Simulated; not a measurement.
Start of a relaxation of (Rh,Ir) alloy cell IrRh (face-centred cubic start), prepared with a machine-learned potential:

```yaml
crystal:
  lattice:
    - [0.00003, -0.00006, 7.72905]
    - [7.72924, 0.00010, 0.00003]
    - [0.00010, 7.72968, -0.00006]
  atoms:
    - { symbol: Rh, position: [0.00039, 0.50173, 0.00305] }
    - { symbol: Ir, position: [0.00012, 0.74896, 0.25070] }
    - { symbol: Ir, position: [0.25116, 0.75060, 0.00172] }
    - { symbol: Rh, position: [0.00049, 0.99845, 0.00347] }
    - { symbol: Rh, position: [0.99893, 0.25146, 0.25198] }
    - { symbol: Ir, position: [0.99946, 0.50006, 0.49880] }
    - { symbol: Rh, position: [0.99993, 0.74880, 0.74860] }
    - { symbol: Rh, position: [0.25343, 0.24853, 0.00199] }
    - { symbol: Ir, position: [0.24912, 0.50119, 0.25083] }
    - { symbol: Rh, position: [0.24947, 0.74869, 0.49681] }
    - { symbol: Rh, position: [0.49997, 0.49998, 0.00154] }
    - { symbol: Ir, position: [0.49977, 0.75099, 0.24885] }
    - { symbol: Rh, position: [0.74793, 0.75122, 0.00303] }
    - { symbol: Rh, position: [0.99866, 0.99973, 0.49698] }
    - { symbol: Rh, position: [0.99905, 0.25134, 0.74711] }
    - { symbol: Ir, position: [0.25168, 0.99909, 0.24895] }
    - { symbol: Ir, position: [0.25029, 0.25116, 0.49905] }
    - { symbol: Rh, position: [0.25087, 0.49972, 0.74856] }
    - { symbol: Ir, position: [0.50000, 0.00011, 0.00057] }
    - { symbol: Ir, position: [0.50096, 0.24913, 0.24979] }
    - { symbol: Rh, position: [0.50075, 0.49895, 0.49821] }
    - { symbol: Ir, position: [0.49946, 0.75131, 0.75235] }
    - { symbol: Ir, position: [0.74740, 0.24886, 0.00079] }
    - { symbol: Ir, position: [0.75066, 0.50014, 0.25169] }
    - { symbol: Ir, position: [0.75099, 0.74893, 0.49770] }
    - { symbol: Rh, position: [0.25330, 0.99971, 0.75143] }
    - { symbol: Rh, position: [0.50077, 0.00099, 0.49830] }
    - { symbol: Ir, position: [0.50091, 0.24891, 0.75028] }
    - { symbol: Ir, position: [0.74826, 0.99998, 0.24994] }
    - { symbol: Ir, position: [0.74983, 0.25100, 0.49912] }
    - { symbol: Rh, position: [0.74900, 0.49900, 0.74753] }
    - { symbol: Rh, position: [0.74701, 0.00128, 0.75029] }
```

These are PBE (plane waves to 420 eV, PAW) values and carry that method's errors. No spin–orbit coupling. Its k-point mesh 5×5×5, Fermi–Dirac width 0.05 eV.

Held fixed: nothing of the cell; free forces relaxed under 0.03 eV/Å.

What does it relax into, and how much energy is released?

The energy falls by 0.103 eV, and the end has space group P1.

```yaml
crystal:
  lattice:
    - [0.00033, 0.00051, 7.69842]
    - [7.69996, -0.00027, 0.00033]
    - [-0.00027, 7.69758, 0.00051]
  atoms:
    - { symbol: Rh, position: [0.99991, 0.50035, 0.00145] }
    - { symbol: Ir, position: [0.00016, 0.74995, 0.25037] }
    - { symbol: Ir, position: [0.25041, 0.75026, 0.00059] }
    - { symbol: Rh, position: [0.99988, 0.99978, 0.00125] }
    - { symbol: Rh, position: [0.99972, 0.25014, 0.25059] }
    - { symbol: Ir, position: [0.99978, 0.49963, 0.49890] }
    - { symbol: Rh, position: [0.00027, 0.74926, 0.74952] }
    - { symbol: Rh, position: [0.25115, 0.24975, 0.00075] }
    - { symbol: Ir, position: [0.24998, 0.50048, 0.25041] }
    - { symbol: Rh, position: [0.25026, 0.74967, 0.49908] }
    - { symbol: Rh, position: [0.49998, 0.49998, 0.00029] }
    - { symbol: Ir, position: [0.50016, 0.75005, 0.24960] }
    - { symbol: Rh, position: [0.74929, 0.75040, 0.00101] }
    - { symbol: Rh, position: [0.99963, 0.00033, 0.49885] }
    - { symbol: Rh, position: [0.99923, 0.25060, 0.74933] }
    - { symbol: Ir, position: [0.25057, 0.99972, 0.24983] }
    - { symbol: Ir, position: [0.25023, 0.25038, 0.49977] }
    - { symbol: Rh, position: [0.25049, 0.50010, 0.74959] }
    - { symbol: Ir, position: [0.49999, 0.00005, 0.00028] }
    - { symbol: Ir, position: [0.49997, 0.24982, 0.25023] }
    - { symbol: Rh, position: [0.50043, 0.49978, 0.49942] }
    - { symbol: Ir, position: [0.50007, 0.75054, 0.75053] }
    - { symbol: Ir, position: [0.74913, 0.24978, 0.00046] }
    - { symbol: Ir, position: [0.75006, 0.49978, 0.25040] }
    - { symbol: Ir, position: [0.75005, 0.74961, 0.49957] }
    - { symbol: Rh, position: [0.25104, 0.00024, 0.75046] }
    - { symbol: Rh, position: [0.50032, 0.00010, 0.49930] }
    - { symbol: Ir, position: [0.50035, 0.24940, 0.74976] }
    - { symbol: Ir, position: [0.74943, 0.99985, 0.25009] }
    - { symbol: Ir, position: [0.74967, 0.25039, 0.49943] }
    - { symbol: Rh, position: [0.74944, 0.49960, 0.74915] }
    - { symbol: Rh, position: [0.74894, 0.00024, 0.74974] }
```
